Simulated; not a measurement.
# Co3W, pressure series

Consider Co3W (space group P6_3/mmc, No. 194; a = 5.046 Å, c = 4.045 Å; weakly magnetic (sensitive to the mesh)).

Cell and atoms are relaxed at each pressure.

Calculations: DFT with PBEsol, PAW potentials and a 420 eV plane-wave cutoff, spin-orbit coupling left out.

Notes on the quantities. enthalpy: H = E + PV relative to the base's energy.

```json
[
 {"case": "base", "enthalpy": "–", "density": "13.43 g/cm³", "largest site moment": "0.29 μB"},
 {"case": "pressure 0.3 GPa", "enthalpy": "+0.02 eV/atom", "density": "13.44 g/cm³", "largest site moment": "0.29 μB"},
 {"case": "pressure 0.7 GPa", "enthalpy": "+0.05 eV/atom", "density": "13.46 g/cm³", "largest site moment": "0.29 μB"},
 {"case": "pressure 1.5 GPa", "enthalpy": "+0.10 eV/atom", "density": "13.50 g/cm³", "largest site moment": "0.28 μB"},
 {"case": "pressure 3 GPa", "enthalpy": "+0.21 eV/atom", "density": "13.56 g/cm³", "largest site moment": "0.27 μB"},
 {"case": "pressure 5 GPa", "enthalpy": "+0.35 eV/atom", "density": "13.65 g/cm³", "largest site moment": "0.26 μB"}
]
```

Other magnetic orders, which the real material may have, were not ruled out. Load acts through the strain it causes; cell and atoms are relaxed under it. No phonon test of stability was made. No other phases were tried under pressure. Starting moments died away, wholly or in part, for the base; another magnetic solution may exist.
